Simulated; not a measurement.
# MnCoGe, response to strain

The parent structure is MnCoGe (space group P6_3/mmc, No. 194; a = 4.020 Å, c = 5.018 Å; ferromagnetic; a cell from a computed database, its experimental status unchecked). Axes: x lies along a and z along c of the hexagonal cell.

Strains are applied to the cell and any free atomic positions relax; under stress the whole cell relaxes.

The values are results of PBEsol (PAW; 420 eV plane waves; scalar-relativistic without spin-orbit coupling), not measurements.

Notes on the quantities. energy relative to the base: free energy F.

| change | energy relative to the base | volume per atom | largest site moment |
|---|---|---|---|
| base | 0 meV/atom | 11.71 Å³ | 2.40 μB |
| uniaxial strain ε_zz = −0.59 % | +0.4 meV/atom | 11.64 Å³ | 2.37 μB |
| uniaxial stress, 3 GPa compression along z | +1.0 meV/atom | 11.63 Å³ | 2.37 μB |
| uniaxial stress, 1 GPa compression along x | +0.1 meV/atom | 11.69 Å³ | 2.39 μB |

The magnetic state is the one reached from the starting moments; the real material's order can differ, and small cells can't hold many antiferromagnetic ones. Without a gap, meshes like the base's 13×13×9 leave anisotropic stresses uncertain by several tenths of a GPa, and small strain energies with them. Beyond what the load breaks, stability against distortions was not tested.
